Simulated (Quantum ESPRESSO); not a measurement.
Quantum ESPRESSO run on CoSn (P6/mmm, 6 atoms in the cell): self-consistent single point.

Method: PBE, PSlibrary PAW (PBE) pseudopotentials (plane waves; Quantum ESPRESSO 7.5).

The change in words: lattice scaled by 0.98. Reference geometry:
```xyz
6
Lattice="5.2476 0.0000 0.0000 -2.6238 4.5446 0.0000 0.0000 0.0000 4.1888" Properties=species:S:1:pos:R:3 pbc="T T T"
Co    -1.3119     2.2723     0.0000
Co     2.6238     0.0000     0.0000
Co     1.3119     2.2723     0.0000
Sn     2.6238     1.5149     2.0944
Sn     0.0000     3.0297     2.0944
Sn     0.0000     0.0000     0.0000
```

Reference input (self-consistent single point, DFT, PBE, plane waves, PSlibrary PAW (PBE) pseudopotentials): ecutwfc = 55 Ry; ecutrho = 330 Ry; occupations = smearing; smearing = fermi-dirac; degauss = 0.0073499 Ry; potentials = {Co: Co.pbe-n-kjpaw_psl.1.0.0.UPF, Sn: Sn.pbe-dn-kjpaw_psl.1.0.0.UPF}; K_POINTS = automatic 6 6 7 0 0 0; conv_thr = 1e-09 Ry. This run's input differs from it in these lines:

```diff
@@ -25,5 +25,5 @@
 CELL_PARAMETERS {bohr}
-   9.9165532315     0.0000000000     0.0000000000
-  -4.9582766157     8.5879870164     0.0000000000
-   0.0000000000     0.0000000000     7.9157717182
+   9.7182228024     0.0000000000     0.0000000000
+  -4.8591114012     8.4162278265     0.0000000000
+   0.0000000000     0.0000000000     7.7574561327
 ATOMIC_POSITIONS {crystal}
```

The program printed (abridged):

```
     Self-consistent Calculation

     iteration #  1     ecut=    55.00 Ry     beta= 0.70

     total energy              =   -1809.72322930 Ry
     estimated scf accuracy    <       3.54852828 Ry

     iteration #  2     ecut=    55.00 Ry     beta= 0.70

     total energy              =   -1805.28828806 Ry
     estimated scf accuracy    <      75.46240243 Ry

     iteration #  3     ecut=    55.00 Ry     beta= 0.70

     total energy              =   -1812.30064278 Ry
     estimated scf accuracy    <       0.11217120 Ry

   [... 15 blocks of this kind left out ...]

     iteration # 19     ecut=    55.00 Ry     beta= 0.70

     total energy              =   -1812.34459277 Ry
     estimated scf accuracy    <       0.00000013 Ry

     iteration # 20     ecut=    55.00 Ry     beta= 0.70
     End of self-consistent calculation

     the Fermi energy is    14.8650 ev

!    total energy              =   -1812.34459279 Ry
     estimated scf accuracy    <          2.1E-10 Ry
     smearing contrib. (-TS)   =      -0.00861333 Ry
     internal energy E=F+TS    =   -1812.33597946 Ry

     convergence has been achieved in  20 iterations

     Forces acting on atoms (cartesian axes, Ry/au):

     atom    1 type  1   force =    -0.00000000   -0.00000000   -0.00000000
   [... zero for the other atoms too ...]

     Total force =     0.000000     Total SCF correction =     0.000000

          total   stress  (Ry/bohr**3)                   (kbar)     P=      134.36
   0.00088516   0.00000000   0.00000000          130.21        0.00        0.00
   0.00000000   0.00088516   0.00000000            0.00      130.21        0.00
   0.00000000   0.00000000   0.00096973            0.00        0.00      142.65

   JOB DONE.
```

The run converged in 20 iterations. Against the reference run the free energy rises by 58.3 meV/atom and the pressure goes from 3.07 to 13.44 GPa.

The starting cell comes from a database of computed structures (which also holds hypothetical and non-ambient phases and stackings), without a prior relaxation at this level. Its lattice was rescaled by a random factor within 2.5 % of one. For this run, on top of that: lattice scaled by 0.98. Spin polarisation is off. With a pressure of about 13 GPa the cell is away from its equilibrium volume at this level.

Cost on one core of a shared machine: roughly 2 min.
